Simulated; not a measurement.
## Convergence series on RuF₃ (C2/c, 8 atoms in the cell)

```
RuF3
1.0
    3.09944    -4.46434     0.00000
    3.09944     4.46434     0.00000
   -1.25746     0.00000     6.16178
Ru F
2 6
Direct
  0.00000   0.00000   0.50000
  0.00000   0.00000   0.00000
  0.32050   0.12732   0.88406
  0.67950   0.87268   0.11594
  0.87268   0.67950   0.61594
  0.12732   0.32050   0.38406
  0.14745   0.85255   0.25000
  0.85255   0.14745   0.75000
```
Moments meant for the start (each program seeds them in its own way; μB, in the order of the atoms Ru Ru F F F F F F): 2.0 2.0 0.0 0.0 0.0 0.0 0.0 0.0.

Method of the run: LDA (PW92), PAW files made with PBE (plane waves).

The starting cell comes from a database of computed structures (which also holds hypothetical and non-ambient phases and stackings), without a prior relaxation at this level. This C2/c cell is not the known rhombohedral phase of RuF₃. The magnetic order is the one reached from the typed start; others were not searched systematically. In the base run, with a pressure of about -6 GPa the cell is away from its equilibrium volume at this level. In the base run, forces exceed 1 eV/Å. The program's pressure includes its estimate of the finite-basis (Pulay) stress. The base run is the row 4 4 3; without a gap its mesh is coarse (it stands for a supercell whose shortest vector is 19 Å).

Held fixed: basis.ecutwfc = 420 eV; hamiltonian.xc = lda; hamiltonian.pseudopotentials = {kind: paw} (the program's default PAW files); magnetization.spin_polarized = true; scf.occupations.method = fermi_dirac; scf.occupations.width = 0.05 eV.

ΔF is the free energy per atom less that of the last row (11 11 9).

```tsv
kpoints.mp_grid.grid	ΔF (meV/atom)	pressure (GPa)	largest force (eV/Å)	size of the net moment (μB/atom)	k-points
1 1 1	15.0	-6.10	1.436	0.75	1
2 2 2	0.54	-6.26	1.075	0.75	6
3 3 2	0.26	-6.27	1.074	0.75	8
3 3 3	-0.36	-6.29	1.093	0.75	10
4 4 3	-0.38	-6.29	1.093	0.75	17
5 5 4	0.03	-6.28	1.091	0.75	33
6 6 5	0.00	-6.28	1.093	0.75	55
7 7 6	0.00	-6.28	1.092	0.75	88
9 9 7	0.00	-6.28	1.093	0.75	160
11 11 9	0.00	-6.28	1.093	0.75	300
```

Size of the net moment within 0.05 μB/atom of the last row: from kpoints.mp_grid.grid = 1 1 1 on, the coarsest one. The value it settles on is 0.75 μB/atom at this level of theory and with the other settings as held.

Keys are those of the program.
